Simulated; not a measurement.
Amorphous gallium oxide (Ga$_{30}$O$_{45}$), 75 atoms at 4.86 g/cm³, one PBE-relaxed geometry, zone centre. Methods: PBE, scalar-relativistic without spin-orbit coupling; HSE06, scalar-relativistic without spin-orbit coupling. Plane waves to 420 eV (r2SCAN 500 eV); exact exchange is cut at the cell's faces. At PBE the levels at the filled edge of the gap are localised (band-tail or defect states), and the nearest spread-out levels lie 2.1 eV apart at the zone centre. All rungs ran without spin polarisation.

It comes from a melt-quench run on a machine-learned potential (CHGNet), relaxed afterwards by DFT. O atoms were pushed apart under 1.9 Å during the dynamics, to hinder bonds among them. It is the lowest in DFT energy of 2 quenches. It is a model cell: composition and starting density were chosen by hand, and all elements were melted together. No dispersion term was used. Its density started from a set value of 4.86 and ended at 4.86 g/cm³. Cooling (nominally 88 K/ps over its main leg) ran many orders faster than in experiment, which tends to leave more defects and strain. One small periodic cell is one sample of the glass; other quenches scatter about these values. The volume was held where the preparation left it, at a PBE pressure of 0.6 GPa. Stress components on the final sampling reach 2.1 GPa.

The relaxation ran on the zone centre alone. At PBE the level gap is 1.46 eV on a 2×2×2 Γ-centred mesh, and the spacing at the zone centre alone 1.48 eV.

Problem. What zone-centre spacing does HSE06 give, roughly?

Solution. 3.16 eV (+1.68 eV against PBE).

The highest filled and the lowest empty state spread over these numbers of atoms (participation numbers): PBE: 3.9 and 68.0; HSE06: 4.6 and 67.4.
